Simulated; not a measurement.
KNbO₃ under load (space group P4/mmm), PBEsol with spin-orbit coupling, rigid bands. The cell is the non-polar perovskite, held by symmetry; the real crystal at room temperature is ferroelectric, with niobium off-centre, and its gap and masses differ. Condition of this run: uniaxial stress zz = -1 GPa (compression positive) (the target of the relaxation). Band gap 1.48 eV, N_c = 2.60e19 cm⁻³ and N_v = 3.93e20 cm⁻³ at 300 K, conductivity masses along x (a = (3.98, 0.00, 0.00) Å; b = (0.00, 3.98, 0.00) Å; c = (0.00, 0.00, 4.00) Å) of 0.460 mₑ (electrons) and 2.07 mₑ (holes). Take k_BT = 0.02585 eV.

Task: Find the intrinsic carrier density and the intrinsic Fermi level.

Result: n_i = √(N_c N_v) exp(−E_g/2k_BT) = 3.7e7 cm⁻³. The level lies (k_BT/2) ln(N_v/N_c) = 35 meV from mid-gap (positive towards the conduction band). Each 0.1 eV added to the gap lowers n_i by a factor of 6.9.

Task: What thermal injection velocity √(2k_BT/πm) limits a ballistic channel along the direction named?

Result: 7.93e6 cm/s for electrons and 3.74e6 cm/s for holes, a ratio of √(m_h/m_e) = 2.12, for dilute carriers.

Task: A film of it is 8 nm thick, with its normal along the direction named. Estimate the confinement energies in an infinite well.

Result: ħ²π²/(2m t²) = 0.376 eV·nm²/(m/mₑ × t²) gives 12.8 meV for electrons and 2.84 meV for holes, so the gap would widen to about 1.50 eV. Finite barriers and nonparabolic bands lower this, and with several valleys or bands the heaviest mass along the normal sets the lowest level, not this average.

Rigid bands with the computed gap, which PBEsol typically puts too low, so that n_i comes out far too high; masses take one relaxation time for all states.
